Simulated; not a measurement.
Au: energy against volume

Au (fcc, Fm-3m, 17.016 Å³/atom at rest, cube axes along x, y and z) under an equal strain ε along all three axes. PBEsol in a plane-wave DFT program (PAW, default set), 420 eV, 28×28×28 Γ-centred mesh, Fermi-Dirac smearing 0.10 eV; ions are relaxed within the symmetry of each cell.

Here V stands for volume and E for E less E0.

| volume (Å³/atom) | E less E0 (meV/atom) | pressure (GPa) |
|---|---|---|
| 16.016 | 36.74 | 12.61 |
| 16.262 | 20.16 | 9.03 |
| 16.511 | 8.73 | 5.75 |
| 16.762 | 2.12 | 2.75 |
| 17.016 | 0.00 | 0.00 |
| 17.273 | 2.07 | -2.51 |
| 17.532 | 8.03 | -4.79 |
| 17.794 | 17.61 | -6.86 |
| 18.058 | 30.55 | -8.73 |
| 18.594 | ? | ? |

Task: Fit E against V with the third-order Birch-Murnaghan form, a cubic in V^(-2/3), and predict the withheld value at V = 18.594.

Result: With u = V^(-2/3) - 0.151, the rows have u = 0.006385, 0.004794, 0.003224, 0.001680, 0.000157, -0.001346, -0.002824, -0.004282, -0.005715. Least squares gives E = 0.023 - 299.4·u + 912990·u² + 5398702·u³. Residuals (row less fit): 0.002, -0.005, 0.002, -0.002, 0.001, 0.003, 0.002, -0.011, 0.004; standard error 0.006 (degrees of freedom: 5). Its minimum lies at u = 0.000164, so V0 = (0.151164)^(-3/2) = 17.01. There d²E/du² = 1831000 and d³E/du³ = 3.239e7, so B0 = (4/9) × 17.01^(-7/3) × 1831000 × 0.160218 = 175 GPa (the last factor turns the table's units into GPa). At the withheld row, u = -0.008521, so E = 0.023 - 299.4 × (-0.008521) + 912990 × (-0.008521)² + 5398702 × (-0.008521)³ = 65.524 meV/atom. The calculation gives 65.50 meV/atom, 0.024 meV/atom below the prediction (less than 0.1 % of the range of E in the table). The row lies outside the fitted rows, so this is an extrapolation. From the scatter of the fitted rows alone, a prediction at this place has a standard error of 0.026 meV/atom, so the miss is 0.9 times that.

In a metal these values are sensitive to mesh and smearing; energies are taken to zero smearing, stresses follow the free energy. Other structures, which can take over under pressure, weren't tried. Rows are the converged runs of the series near zero and its far end; series whose fitted rows scatter by over a few per cent of the range, as at a crossing or softening among them, aren't shown in this form.
